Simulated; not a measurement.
Time series of an NVE run of KZnF3 (cubic perovskite), cell K8Zn8F24, begun in the crystal structure [in the run: it stayed crystalline; density 3.50 g/cm³, volume +15 % from the start crystal's]. Computed with PBE (plane waves, PAW). Free energies are counted from the first row's. On the run's last frame a denser k-mesh moved the forces by 0.010 eV/Å rms, the static pressure by 0.02 GPa and the free energy by 1 meV/atom, which is about how far such values are converged in the k-mesh; the plane-wave cutoff (420 eV) was not varied.

```tsv
t (fs)	F − F0 (eV)	E_kin (eV)	P (GPa)	gap at the supercell's Γ (eV)
0.0	0.000	2.873	-0.57	2.99
58.5	-1.096	3.967	-0.57	2.92
117.0	-1.506	4.377	-0.98	3.16
175.5	-1.139	4.012	-0.47	3.14
234.0	-0.398	3.271	-0.74	2.73
292.5	-0.619	3.491	-0.14	3.22
351.0	-1.294	4.166	-0.84	2.79
409.5	-0.740	3.612	-1.37	2.92
468.0	-1.008	3.881	-1.85	2.96
526.5	-1.313	4.185	-1.76	3.07
585.0	-1.570	4.442	-0.55	3.36
643.5	-0.855	3.727	-0.56	3.08
702.0	-0.945	3.817	0.36	3.41
760.5	-2.376	5.246	-1.59	3.42
819.0	-0.992	3.864	-1.12	3.19
877.5	-0.669	3.541	-0.33	3.15
936.0	-0.827	3.700	-0.76	3.20
994.5	-1.614	4.486	-1.64	3.08
1053.0	-1.157	4.029	0.18	3.10
1111.5	-0.939	3.812	-0.56	2.91
1170.0	-0.990	3.863	-0.82	2.89
1228.5	-0.969	3.842	-0.40	2.98
1287.0	-1.660	4.532	-1.30	3.28
1345.5	-0.970	3.842	-0.72	3.28
1404.0	-1.319	4.192	-0.60	3.37
1462.5	-0.959	3.831	-1.01	3.15
1521.0	-1.345	4.216	0.24	3.28
1579.5	-0.860	3.733	-0.84	2.91
1638.0	-1.381	4.252	-1.28	3.30
1696.5	-0.963	3.835	0.15	3.27
1755.0	-1.628	4.500	-1.35	3.15
1813.5	-1.688	4.559	-1.69	3.27
1872.0	-0.856	3.728	0.15	3.18
1930.5	-1.458	4.331	-1.57	3.20
1989.0	-1.392	4.263	-0.69	3.34
2047.5	-1.289	4.160	-0.77	3.20
2106.0	-0.290	3.163	-0.36	3.19
2164.5	-1.280	4.152	0.26	3.13
2223.0	-1.653	4.525	-1.50	3.14
2281.5	-1.231	4.102	-0.88	2.91
2340.0	-0.885	3.756	-0.73	3.02
2398.5	-1.601	4.473	-1.03	3.09
2457.0	-1.328	4.200	-0.74	3.02
2515.5	-1.389	4.261	-0.76	3.07
2574.0	-0.678	3.553	0.25	2.95
2632.5	-1.234	4.106	0.56	3.06
2691.0	-1.577	4.449	-1.28	3.31
2749.5	-1.121	3.993	0.78	3.14
2808.0	-0.646	3.519	-0.03	3.25
2866.5	-1.613	4.485	-1.52	3.01
2925.0	-1.062	3.935	-0.27	2.83
2983.5	-0.873	3.746	-0.44	3.12
3042.0	-1.245	4.117	-0.12	3.21
3100.5	-0.756	3.628	-0.15	3.02
3159.0	-1.432	4.305	0.00	3.04
3217.5	-1.024	3.896	-1.03	2.98
3276.0	-1.685	4.557	-0.75	3.30
3334.5	-0.821	3.694	-1.71	3.24
3393.0	-1.690	4.562	-1.75	3.24
3451.5	-1.507	4.379	-1.34	3.10
3510.0	-1.010	3.882	-0.17	3.12
3568.5	-1.118	3.991	-0.62	2.81
3627.0	-1.216	4.089	-1.36	2.94
3685.5	-0.997	3.868	0.23	3.37
3744.0	-1.036	3.909	-1.45	2.97
3802.5	-1.190	4.061	-1.43	3.15
3861.0	-1.277	4.149	-1.23	3.08
3919.5	-1.334	4.206	-0.99	2.77
3978.0	-1.360	4.232	-0.47	3.16
```

Question: Estimate the mean temperature and pressure of the run and judge its energy conservation.

Answer: With 3N − 3 = 117 degrees of freedom, T = 2⟨E_kin⟩/((3N − 3)k_B) = 808 ± 1 K over all steps; mean pressure -0.67 ± 0.10 GPa; F + E_kin drifts by 0.00 meV/atom per ps, negligible against the cell's kinetic energy of about 4 eV. The gap at the supercell's Γ point averages 3.12 eV.
